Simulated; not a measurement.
## Energy of hypothetical A15-type Cu3N (space group No. 223) less that of anti-ReO3-type Cu3N (No. 221), by level of theory

No measured value is used here.

| level (code) | value (meV/atom) |
|---|---|
| PBE | 720 |
| PBEsol | 698 |
| PBE-D3(BJ) | 611 |

PBE-D3(BJ): a distance lies near a switch of the dispersion term, which can move the cell. Each level is taken at its own relaxed cell. The program's density-functional and Hartree–Fock values are scalar-relativistic unless marked +SOC, with PAW data made under PBE.

The program is a code for electronic structure.
